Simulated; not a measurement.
# Response to strain in Be2C

Consider Be2C (space group Fm-3m, No. 225; a = 4.328 Å). Axes: x, y, z lie along the cube axes.

Strains are applied to the cell and any free atomic positions relax; under biaxial strain the out-of-plane vector relaxes too.

Method: PBE (PAW, scalar-relativistic without spin-orbit coupling).

```tsv
biaxial strain, plane normal [001], relaxed out of plane (%)	out-of-plane strain (%)
-3	0.22
-2.5	0.18
-2	0.14
-1.5	0.10
-1	?
-0.5	0.03
0	0.00
```

Fit ε⊥ = −νε + γε² (strains in %) to the rows shown and predict the withheld row.

Least squares on the printed values gives ν = 0.06 (the biaxial Poisson response) and γ = 0.004 (largest residual 0.00 %); this predicts 0.07 %, and the run gives 0.06 %, in agreement.

Stability against distortions was not tested.
